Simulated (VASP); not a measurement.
**BP: stress against strain**

BP (zinc blende, F-43m, 11.312 Å³/atom and stress up to 0.02 GPa in the relaxed cell, cube axes along x, y and z) under an equal strain ε along x and y, with z held. LDA in VASP (plane waves, PAW), 600 eV, 12×12×12 Γ-centred mesh, Gaussian smearing 0.05 eV; ions are relaxed, or left where forces stay under 0.02 eV/Å, within the symmetry of each cell. Stress is positive for a compressed cell.

Here s stands for strain and y for stress xx.

```csv
strain (%),stress xx (GPa)
-3.00,?
-1.50,7.04
-1.00,4.59
-0.50,2.24
0.00,-0.02
0.50,-2.18
1.00,-4.26
1.50,-6.26
```

Problem. Using a straight line, estimate the missing y at s = -3.00 from the other rows, showing the fit.

Solution. Means: s 0, y 0.164. About the means, the sum of products is -31.010 and the sum of squares of s is 7.0000; the slope is their ratio. Least squares gives y = 0.164 - 4.4300·s. Residuals (row less fit): 0.231, -0.004, -0.139, -0.184, -0.129, 0.006, 0.221; standard error 0.186 (degrees of freedom: 5). The slope gives the elastic constants C11 + C12 = 443 ± 7 GPa (± standard error of the fit, which holds the terms cut off). At the withheld row, y = 0.164 - 4.4300 × (-3.0) = 13.454 GPa. The calculation gives 14.97 GPa, 1.516 GPa above the prediction (7.1 % of the range of y in the table). The row lies outside the fitted rows, so this is an extrapolation. From the scatter of the fitted rows alone, a prediction at this place has a standard error of 0.289 GPa, so the miss is 5.2 times that.

A polynomial of degree 2 through the 12 other runs of the series gives 14.91 there, so most of the miss is curvature that the fit leaves out. Rows are the converged runs of the series near zero and its far end, less any whose ions stayed unrelaxed beside relaxed ones; series whose fitted rows scatter by over a few per cent of the range, as at a crossing or softening among them, aren't shown in this form. Most that stay on the fit to the last digits aren't either.
